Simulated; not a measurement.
# P, response to strain

Start from P (space group Cmce, No. 64; layered, stacked along the Cartesian y axis; relaxed with 0.1 eV smearing).

Space group Cmce (No. 64); a = 3.3229 Å, b = 10.1860 Å, c = 4.1579 Å, α = 90.00°, β = 90.00°, γ = 90.00°

```csv
atom,site,symmetry,x,y,z
P,8f,m..,0.0000,0.1065,0.0715
```
(The calculation used a cell of 4 atoms; values per cell refer to that cell.)

Strains are applied to the cell and any free atomic positions relax.

The values are results of DFT with PBE-D3(BJ), PAW potentials and a 420 eV plane-wave cutoff, no spin-orbit coupling, earlier PAW set, not measurements.

Notes on the quantities. pressure: mean of the normal stresses, compression positive.

```
isotropic strain (%)  pressure (GPa)
--------------------  --------------
-1.65                            2.4
-0.32                            0.4
0                                0.0
1.01                               ?
1.08                            -1.4
```

### Question
Fit P = P₀ − Bδ + Cδ² with δ = (1 + ε)³ − 1 to the rows shown and predict the withheld row.

### Answer
Least squares on the printed values gives P₀ = 0.0 GPa, B = 45.1 GPa (at held cell shape), C = 93.8 GPa (largest residual 0.0 GPa); this predicts -1.3 GPa, and the run gives -1.3 GPa, in agreement.

Stability against distortions was not tested.
